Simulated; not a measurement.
Take P in the black-P type structure (space group Cmce, No. 64; layered, stacked along the Cartesian y axis) as the base.

```
CELL_PARAMETERS angstrom
      1.65109    -5.34545     0.00000
      1.65109     5.34545     0.00000
      0.00000     0.00000     4.46660
ATOMIC_POSITIONS crystal
  P  0.40091 0.59909 0.58506
  P  0.59909 0.40091 0.41494
  P  0.90091 0.09909 0.91494
  P  0.09909 0.90091 0.08506
```

The other end (x = 1) is Bi (space group Cmce, No. 64; a model cell, its experimental status unchecked; layered, stacked along the Cartesian y axis): 35.33 Å³/atom, gap zero; this end may not be an ambient phase.

The values are results of r2SCAN+rVV10, scalar-relativistic without spin-orbit coupling, earlier PAW set, not measurements.

Base values:

```
Item                            Result
-----------------------------  -------
Shortest interatomic distance  2.213 Å
```

One thing is altered: Bi replaces 75.0 % of the P, ordered in a cell of 8 atoms (starting symmetry P2_1) and fully relaxed.

Tabulated Pauling electronegativity and covalent radius: P 2.19, 1.07 Å; Bi 2.02, 1.48 Å.

Starting cell:

```xyz
8
Lattice="0.0000 0.0000 5.2180 -1.9288 -6.2447 0.0000 7.7154 0.0000 0.0000" Properties=species:S:1:pos:R:3 pbc="T T T"
Bi     0.0000    -5.0071     3.0528
Bi     3.8577    -5.0071     3.0528
P      1.9288    -1.2376     2.1652
Bi     5.7865    -1.2376     2.1652
Bi     1.9288    -5.0071     4.7741
P      5.7865    -5.0071     4.7741
Bi     0.0000    -1.2376     0.4438
Bi     3.8577    -1.2376     0.4438
```

What does the calculation give for the shortest interatomic distance and mixing energy after the change?

The shortest interatomic distance increases by 0.472 Å to 2.685 Å; the mixing energy comes out as +0.07 eV/atom (to 0.01 eV only: unlike meshes or grids) (against an end that may be hypothetical).

These are small ordered cells, not random alloys; other orderings at the same x differ. Spin-orbit coupling, missing from the scalar runs, can matter with Bi. No phonon test of stability was made. The final runs are not spin-polarised. Bi changed shape or symmetry markedly on relaxing and may have left the parent's structure type. Under x(Bi) = 0.75, 8 atoms, P2_1 the cell changed shape so far that it is another structure. Gaps under 0.05 eV, about the width of the smearing, are given as zero. This is not the structure that Bi has at room temperature and ambient pressure. The zero or small gap of Bi3P and P can change with the level of theory.
